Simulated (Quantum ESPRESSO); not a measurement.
Troubleshooting Quantum ESPRESSO: a failed run on TePt (P1, 4 atoms in the cell). The aim is a self-consistent single point with DFT, LDA (PZ), plane waves, GBRV 1.5 ultrasoft (LDA) pseudopotentials.

Cell that was meant: a = 7.2930 Å, b = 7.2930 Å, c = 7.2930 Å, α = 31.62°, β = 31.62°, γ = 31.62°.

Part of the input:

```fortran
    occupations = 'smearing',
    smearing = 'fd',
    degauss = 0.0073499,
    input_dft = 'scan',
/
&electrons
    conv_thr = 1.0d-9,
```

The program printed (abridged):

```
 %%%%%%%%%%%%%%%%%%%%%%%%%%%%%%%%%%%%%%%%%%%%%%%%%%%%%%%%%%%%%%%%%%%%%%%%%%%%%%
     Error in routine set_dft_from_name (2):
     libxc needed for this functional
 %%%%%%%%%%%%%%%%%%%%%%%%%%%%%%%%%%%%%%%%%%%%%%%%%%%%%%%%%%%%%%%%%%%%%%%%%%%%%%

     stopping ...
```

Question: Read the log: what does the program object to, and what is the fix?

Answer: The fault is a functional that needs a library missing from this build. The functional is available through Libxc alone, and this build has none. To fix it, remove the `input_dft` line, so that the LDA of the pseudopotential files is used. A build with Libxc would get past this message, but the input would then ask for SCAN and not for the LDA that was meant. The program stopped before any SCF iteration.

The sound input it was made from differs as follows (other fixes are possible):
```diff
-    input_dft = 'scan',
```

With that input, the run converged in 12 iterations: free energy E − TS -6459.5821 eV; Fermi level (on the code's own zero) 11.21 eV; pressure -3.86 GPa; largest force (vector length) 0.844 eV/Å (DFT, LDA (PZ), plane waves, GBRV 1.5 ultrasoft (LDA) pseudopotentials).

On the sound input: the starting cell comes from a database of computed structures (which also holds hypothetical and non-ambient phases and stackings), without a prior relaxation at this level. Its atoms were displaced at random from the sites of space group no. 166. Spin polarisation is off. With a pressure of about -4 GPa the cell is away from its equilibrium volume at this level.
